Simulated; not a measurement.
**CdI2: energy against strain**

CdI2 (1T layered, P-3m1, 35.443 Å³/atom at rest, c along z) under a strain ε along a direction in the basal plane (axis x), the other axes held. PBE-D3(BJ) in a plane-wave DFT program (PAW, default set), 420 eV, 9×9×5 Γ-centred mesh, Fermi-Dirac smearing 0.05 eV; ions are relaxed within the symmetry of each cell.

Here s stands for strain and y for E less E0.

```
strain (%)  E less E0 (meV/atom)
----------  --------------------
-3.00                          ?
-1.50                       1.10
-1.00                       0.49
-0.50                       0.12
0.00                        0.00
0.50                        0.11
1.00                        0.45
1.50                        0.99
```

Task: Using a parabola, estimate the missing y at s = -3.00 from the other rows, showing the fit.

Result: Least squares gives y = 0.001 - 0.0300·s + 0.4648·s². Residuals (row less fit): 0.008, -0.006, -0.012, -0.001, 0.008, 0.014, -0.012; standard error 0.013 (degrees of freedom: 4). Twice the quadratic coefficient over the volume, 2 × 0.4648 meV × 10⁴ × 0.1602 / 35.443 Å³, is the elastic constant C11 = 42 ± 0.5 GPa. At the withheld row, y = 0.001 - 0.0300 × (-3.0) + 0.4648 × (-3.0)² = 4.274 meV/atom. The calculation gives 4.58 meV/atom, 0.306 meV/atom above the prediction (6.7 % of the range of y in the table). The row lies outside the fitted rows, so this is an extrapolation. From the scatter of the fitted rows alone, a prediction at this place has a standard error of 0.049 meV/atom, so the miss is 6.2 times that.

One order more, fitted to all 13 runs of the series, follows each within 0.01, so the miss is the next term of a smooth law. Rows are the converged runs of the series near zero and its far end; series whose fitted rows scatter by over a few per cent of the range, as at a crossing or softening among them, aren't shown in this form. Most that stay on the fit to the last digits aren't either.
